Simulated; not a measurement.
End structure of monolayer 1H MoTe2 under +4 % biaxial strain:

```xyz
3
Lattice="3.6973 0.0000 0.0000 -1.8487 3.2020 0.0000 0.0000 0.0000 23.0000" Properties=species:S:1:pos:R:3 pbc="T T T"
Mo     0.0000     2.1347    11.5000
Te     1.8487     1.0673    13.2577
Te     1.8487     1.0673     9.7423
```

Set-up: 3 atoms; mesh 12x12x1; 0.025 eV smearing; dipole correction on; all atoms relaxed; symmetry of the start imposed; no spin, no spin-orbit, no U.

**Question.** What gap of the slab on its k-mesh does PBE give?

**Answer.** 0.80 eV

**Question.** Predict the highest filled level below the top vacuum level from PBE.

**Answer.** 5.07 eV
